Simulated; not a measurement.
Take RuSi (space group P2_13, No. 198; a = 4.706 Å) as the base. Axes: x, y, z lie along the cube axes.

Level of theory: r2SCAN/PAW, no SOC, earlier PAW set.

One thing is altered: an isotropic linear strain of +2.60 %, atoms relaxed at fixed cell.

Problem. Predict the stress tensor and what it implies for the stiffness.

Solution. Stress of the strained cell less that of the base (GPa, compression positive):
```
 -13.82    0.00    0.00
   0.00  -13.82    0.00
   0.00    0.00  -13.82
```

Then B = −ΔP/(ΔV/V₀) with ΔV/V₀ = 0.0800 gives secant stiffness values (nonlinear terms included at this strain): B ≈ 173 GPa.

As a check, the harmonic strain energy −½ V₀ Δσ:ε is 44 meV/atom; the computed energy rise is 49 meV/atom.

No phonon test of stability was made.
